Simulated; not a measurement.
A periodic model of amorphous Sb24O36: The frame is taken from the quench, at a set temperature of 300 K (mean kinetic temperature of the stretch 303 K), run with the CHGNet potential and a short-range wall. O atoms were pushed apart under 1.9 Å during the dynamics, to hinder bonds among them. The volume is set by the preparation, not predicted. It is a model cell: composition and starting density were chosen by hand, and all elements were melted together. The stretch lasted under a few ps.

```
CELL_PARAMETERS angstrom
     10.08991     0.00000     0.00000
      0.00000    10.08991     0.00000
      0.00000     0.00000    10.08991
ATOMIC_POSITIONS crystal
  Sb 0.36408 0.40168 0.97741
  Sb 0.71685 0.81243 0.65429
  Sb 0.28339 0.75624 0.48536
  Sb 0.10061 0.47864 0.19403
  Sb 0.83005 0.79526 0.98623
  Sb 0.38046 0.08007 0.09552
  Sb 0.63044 0.09411 0.87965
  Sb 0.13797 0.60245 0.76513
  Sb 0.21692 0.79185 0.12515
  Sb 0.81863 0.51012 0.44071
  Sb 0.95590 0.80741 0.36385
  Sb 0.18919 0.35801 0.55497
  Sb 0.06291 0.25684 0.90721
  Sb 0.80419 0.47031 0.80531
  Sb 0.52336 0.59423 0.27735
  Sb 0.98285 0.16319 0.30511
  Sb 0.47574 0.55355 0.61683
  Sb 0.51197 0.25232 0.38792
  Sb 0.06521 0.96011 0.77502
  Sb 0.82347 0.13355 0.59366
  Sb 0.37297 0.03939 0.62410
  Sb 0.76218 0.30899 0.09497
  Sb 0.49090 0.71829 0.92494
  Sb 0.65461 0.95299 0.28594
  O  0.80452 0.71217 0.47264
  O  0.83584 0.68417 0.76306
  O  0.29143 0.70729 0.96048
  O  0.20175 0.31165 0.05986
  O  0.38749 0.37503 0.54160
  O  0.27807 0.75270 0.69149
  O  0.53063 0.62426 0.08638
  O  0.77040 0.95039 0.10715
  O  0.54626 0.09798 0.70465
  O  0.15285 0.55844 0.56833
  O  0.65287 0.48146 0.55415
  O  0.72176 0.91775 0.84557
  O  0.92859 0.19934 0.03800
  O  0.83923 0.46948 0.00116
  O  0.25889 0.61426 0.21572
  O  0.43655 0.88186 0.52753
  O  0.70559 0.52277 0.27415
  O  0.99022 0.19446 0.49909
  O  0.51288 0.55694 0.81017
  O  0.78870 0.07069 0.34950
  O  0.14575 0.34656 0.34387
  O  0.98635 0.62740 0.31771
  O  0.17116 0.07459 0.89704
  O  0.87878 0.33144 0.25620
  O  0.86306 0.93779 0.58835
  O  0.10397 0.83353 0.48457
  O  0.44923 0.23990 0.94169
  O  0.25755 0.43900 0.80568
  O  0.37811 0.88052 0.18316
  O  0.97477 0.44000 0.72464
  O  0.94308 0.11556 0.76867
  O  0.54288 0.12316 0.22040
  O  0.48448 0.98509 0.95886
  O  0.37594 0.12109 0.44246
  O  0.00468 0.86135 0.94881
  O  0.45631 0.40531 0.26728
```

Calculation: PBE, scalar-relativistic without spin-orbit coupling (plane waves to 420 eV, PAW). Sampling: the zone centre alone; Fermi-Dirac width 0.02 eV; no spin polarisation.

Q: What static pressure (without the ions' kinetic part) does the frame have on this sampling and cutoff?

A: 2.92 GPa

Q: Give the DFT forces beside those of the CHGNet potential, and the mean absolute difference of the components.

A: 
| atom | Fx | Fy | Fz | Fx CHGNet | Fy CHGNet | Fz CHGNet |
|---|---|---|---|---|---|---|
| Sb1 | -0.46 | 2.04 | 0.61 | -0.50 | 1.62 | 0.38 |
| Sb2 | 0.86 | -0.92 | 0.04 | 0.62 | -0.39 | -0.03 |
| Sb3 | 0.17 | -1.47 | 1.06 | 0.20 | -0.72 | 0.53 |
| Sb4 | 0.52 | 0.32 | 0.90 | 0.41 | 0.23 | 0.69 |
| Sb5 | -1.28 | 0.49 | 0.18 | -1.15 | 0.38 | 0.47 |
| Sb6 | -0.80 | 0.08 | -0.19 | -0.35 | -0.09 | 0.16 |
| Sb7 | -0.66 | 0.46 | 0.84 | -0.05 | 0.46 | 0.70 |
| Sb8 | 0.42 | 0.39 | 0.16 | 0.24 | 0.20 | 0.04 |
| Sb9 | 0.04 | -1.16 | -0.06 | -0.06 | -0.59 | 0.02 |
| Sb10 | 0.31 | 0.02 | -0.89 | 0.21 | 0.09 | -0.40 |
| Sb11 | -0.85 | 0.80 | 0.24 | -1.16 | 1.15 | -0.16 |
| Sb12 | -0.91 | 0.06 | -0.43 | -0.43 | 0.16 | -0.51 |
| Sb13 | 0.80 | -0.82 | -0.14 | 0.57 | -0.89 | 0.03 |
| Sb14 | -0.64 | 0.81 | -1.04 | -0.60 | 0.84 | -0.47 |
| Sb15 | -0.64 | -0.60 | -0.09 | -0.38 | -0.25 | 0.34 |
| Sb16 | 0.22 | 0.51 | -0.94 | 0.29 | 0.26 | -0.48 |
| Sb17 | 0.36 | -0.63 | -0.63 | 0.27 | -0.38 | -0.83 |
| Sb18 | 0.70 | 1.50 | 0.67 | 0.20 | 0.84 | 0.36 |
| Sb19 | 0.60 | -0.54 | 0.83 | 0.35 | -0.43 | 0.48 |
| Sb20 | 1.15 | 0.30 | 0.37 | 0.50 | -0.10 | 0.27 |
| Sb21 | -0.10 | 0.14 | 0.20 | -0.19 | 0.16 | 0.17 |
| Sb22 | 1.42 | 0.49 | 0.18 | 0.68 | 0.28 | 0.23 |
| Sb23 | -0.99 | 1.28 | 0.02 | -0.47 | 1.02 | -0.38 |
| Sb24 | 0.18 | -0.08 | -2.59 | -0.18 | -0.38 | -1.81 |
| O25 | -0.14 | 0.57 | 0.34 | -0.02 | 0.23 | 0.36 |
| O26 | -0.72 | -0.10 | 0.20 | -0.46 | -0.07 | 0.14 |
| O27 | 0.14 | 0.38 | -0.08 | 0.16 | 0.05 | -0.23 |
| O28 | -0.11 | 0.24 | 0.29 | -0.16 | 0.08 | 0.13 |
| O29 | 0.85 | 0.78 | 0.35 | 0.56 | 0.38 | 0.16 |
| O30 | -0.24 | -0.55 | -0.40 | -0.39 | -0.24 | -0.44 |
| O31 | 0.82 | -0.23 | 0.37 | 0.38 | -0.63 | 0.11 |
| O32 | -1.10 | -0.33 | 1.36 | -0.56 | -0.47 | 0.77 |
| O33 | 0.11 | -0.37 | -1.26 | 0.06 | -0.06 | -0.90 |
| O34 | 0.53 | -0.91 | -0.36 | 0.30 | -0.36 | -0.21 |
| O35 | -0.84 | 0.17 | 0.73 | -0.65 | 0.05 | 0.49 |
| O36 | 0.77 | -1.09 | -0.65 | 0.59 | -0.99 | -0.44 |
| O37 | -1.09 | 0.08 | 0.65 | -0.53 | 0.04 | 0.17 |
| O38 | 0.25 | -0.01 | -0.01 | 0.10 | 0.01 | 0.05 |
| O39 | -0.57 | -0.20 | 0.00 | -0.47 | -0.21 | 0.14 |
| O40 | 0.37 | 0.53 | 0.02 | 0.39 | -0.13 | -0.01 |
| O41 | 0.64 | -0.03 | 0.17 | 0.46 | -0.06 | 0.03 |
| O42 | -1.02 | -0.56 | 0.34 | -0.62 | -0.30 | 0.30 |
| O43 | 0.39 | -1.09 | -0.25 | 0.34 | -0.64 | 0.10 |
| O44 | 0.86 | 1.27 | 1.10 | 0.86 | 0.95 | 0.74 |
| O45 | -0.19 | 0.58 | 0.15 | -0.09 | 0.30 | -0.03 |
| O46 | 0.45 | -1.89 | -0.76 | 0.51 | -1.66 | -0.50 |
| O47 | -0.27 | 0.52 | 0.06 | -0.23 | 0.50 | -0.03 |
| O48 | 0.28 | -0.61 | 0.74 | 0.07 | -0.29 | 0.30 |
| O49 | -0.72 | -0.31 | 0.05 | -0.35 | -0.02 | 0.07 |
| O50 | 0.05 | 0.90 | 0.31 | 0.13 | 0.40 | 0.64 |
| O51 | 0.82 | -1.82 | -0.14 | 0.68 | -1.57 | -0.19 |
| O52 | -0.20 | 0.37 | -0.92 | -0.16 | 0.22 | -0.24 |
| O53 | 0.29 | 0.31 | -0.02 | 0.33 | 0.40 | 0.07 |
| O54 | -0.20 | 0.15 | 0.12 | 0.17 | 0.23 | 0.01 |
| O55 | -0.99 | 0.40 | -0.74 | -0.52 | 0.20 | -0.31 |
| O56 | 0.30 | -0.81 | -0.36 | 0.12 | -0.38 | -0.19 |
| O57 | 0.39 | -0.03 | 0.18 | 0.07 | 0.07 | 0.06 |
| O58 | -0.38 | 0.47 | -0.09 | -0.26 | 0.33 | -0.16 |
| O59 | 0.28 | 0.52 | -0.68 | 0.39 | 0.53 | -0.70 |
| O60 | -0.22 | -0.73 | -0.09 | -0.20 | -0.38 | -0.04 |
(forces in eV/Å)
Mean absolute difference 0.233 eV/Å against an r.m.s. DFT component of 0.69 eV/Å.
